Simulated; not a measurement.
Start of a relaxation of Co-slab on WS2 (a run towards one local minimum of the spacing) (WS2 trigonal-prismatic (1H); layers strained to one cell; started ferromagnetic):

```xyz
40
Lattice="6.3187 0.0000 0.0000 -3.1594 5.4722 0.0000 0.0000 0.0000 30.0250" Properties=species:S:1:pos:R:3 pbc="T T T"
S      1.5797     0.9120     9.0000
S      0.0000     3.6481     9.0000
S      4.7390     0.9120     9.0000
S      3.1594     3.6481     9.0000
W      0.0000     1.8241    10.5700
W     -1.5797     4.5601    10.5700
W      3.1594     1.8241    10.5700
W      1.5797     4.5601    10.5700
S      1.5797     0.9120    12.1400
S      0.0000     3.6481    12.1400
S      4.7390     0.9120    12.1400
S      3.1594     3.6481    12.1400
Co     0.9027     2.6058    15.0400
Co     0.4513     4.9510    15.0400
Co     3.1594     1.8241    15.0400
Co     2.7080     4.1693    15.0400
Co     5.4160     1.0423    15.0400
Co    -1.3540     3.3875    15.0400
Co     1.3540     0.2606    15.0400
Co     1.8054     1.5635    17.0350
Co     1.3540     3.9087    17.0350
Co     4.0620     0.7817    17.0350
Co     3.6107     3.1269    17.0350
Co     6.3187     0.0000    17.0350
Co    -0.4513     2.3452    17.0350
Co    -0.9027     4.6904    17.0350
Co     0.9027     2.6058    19.0300
Co     0.4513     4.9510    19.0300
Co     3.1594     1.8241    19.0300
Co     2.7080     4.1693    19.0300
Co     5.4160     1.0423    19.0300
Co    -1.3540     3.3875    19.0300
Co     1.3540     0.2606    19.0300
Co     1.8054     1.5635    21.0250
Co     1.3540     3.9087    21.0250
Co     4.0620     0.7817    21.0250
Co     3.6107     3.1269    21.0250
Co     6.3187     0.0000    21.0250
Co    -0.4513     2.3452    21.0250
Co    -0.9027     4.6904    21.0250
```
Starting moments (μB, in the order of the record's atoms S S S S W W W W S S S S Co Co Co Co Co Co Co Co Co Co Co Co Co Co Co Co Co Co Co Co Co Co Co Co Co Co Co Co): 0.0 0.0 0.0 0.0 0.0 0.0 0.0 0.0 0.0 0.0 0.0 0.0 1.7 1.7 1.7 1.7 1.7 1.7 1.7 1.7 1.7 1.7 1.7 1.7 1.7 1.7 1.7 1.7 1.7 1.7 1.7 1.7 1.7 1.7 1.7 1.7 1.7 1.7 1.7 1.7.

Computed with PBE+D3(BJ) (plane waves to 420 eV, PAW). Scalar-relativistic, without spin–orbit coupling. Its k-point mesh 6×6×1, Fermi–Dirac width 0.05 eV. A dipole correction is on.

Held fixed: the whole cell; x and y of atoms 27, 28, 29, 30, 31, 32, 33, 34, 35, 36, 37, 38, 39, 40 are held; free forces relaxed under 0.02 eV/Å.

**Question.** What does it relax into, and how much energy is released?

**Answer.** The energy falls by 1.267 eV, and the end has space group P3, which the start had and the run cannot lower; the largest move of an atom within the cell is 0.495 Å (S10).

```xyz
40
Lattice="6.3187 0.0000 0.0000 -3.1594 5.4722 0.0000 0.0000 0.0000 30.0250" Properties=species:S:1:pos:R:3 pbc="T T T"
S      1.5917     0.9068     9.4366
S      0.0000     3.6481     9.4174
S      4.7376     0.9250     9.4366
S      3.1489     3.6404     9.4366
W      0.0109     1.8308    10.9957
W     -1.5793     4.5473    10.9957
W      3.1594     1.8241    11.0328
W      1.5684     4.5662    10.9957
S      1.5660     0.8741    12.5991
S      0.0000     3.6481    12.6353
S      4.7787     0.9191    12.5991
S      3.1334     3.6789    12.5991
Co     0.8933     2.6218    14.8302
Co     0.4422     4.9349    14.8302
Co     3.1594     1.8241    14.8928
Co     2.7541     4.1364    14.7628
Co     5.3645     1.0188    14.7628
Co    -1.3355     3.3877    14.8302
Co     1.3594     0.3169    14.7628
Co     1.7962     1.5632    16.8142
Co     1.3644     3.9105    16.7910
Co     4.0668     0.7740    16.8142
Co     3.6150     3.1350    16.8142
Co     6.3187     0.0000    16.7654
Co    -0.4549     2.3353    16.7910
Co    -0.9094     4.6985    16.7910
Co     0.9027     2.6058    18.8771
Co     0.4513     4.9510    18.8771
Co     3.1594     1.8241    18.8840
Co     2.7080     4.1693    18.8843
Co     5.4160     1.0423    18.8843
Co    -1.3540     3.3875    18.8771
Co     1.3540     0.2606    18.8843
Co     1.8053     1.5635    20.8795
Co     1.3540     3.9087    20.8777
Co     4.0620     0.7817    20.8795
Co     3.6107     3.1270    20.8795
Co     6.3187     0.0000    20.8783
Co    -0.4513     2.3452    20.8777
Co    -0.9027     4.6904    20.8777
```
Starting moments (μB, in the order of the record's atoms S S S S W W W W S S S S Co Co Co Co Co Co Co Co Co Co Co Co Co Co Co Co Co Co Co Co Co Co Co Co Co Co Co Co): 0.0 0.0 0.0 0.0 0.0 0.0 0.0 0.0 0.0 0.0 0.0 0.0 1.7 1.7 1.7 1.7 1.7 1.7 1.7 1.7 1.7 1.7 1.7 1.7 1.7 1.7 1.7 1.7 1.7 1.7 1.7 1.7 1.7 1.7 1.7 1.7 1.7 1.7 1.7 1.7.
